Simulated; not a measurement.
Take BN (space group P6_3/mmc, No. 194; a = 2.5064 Å, c = 6.6147 Å; layered, stacked along the Cartesian z axis) as the base. Axes: x lies along a and z along c of the hexagonal cell.

The values are results of PBE-D3(BJ) (PAW, scalar-relativistic without spin-orbit coupling), not measurements.

It is then changed as follows: the cell is stretched by 0.60 % along x with no lateral relaxation, atoms relaxed at fixed cell.

### Question
Predict the stress tensor and what it implies for the stiffness.

### Answer
Stress of the strained cell less that of the base (GPa, compression positive):
```
  -5.19    0.00    0.00
   0.00   -1.17    0.00
   0.00    0.00    0.01
```

Then −Δσ_ii/ε with ε = 0.0060 gives relaxed-ion elastic constants: C11 ≈ 865 GPa and C12 ≈ 195 GPa.

Stability against distortions was not tested.
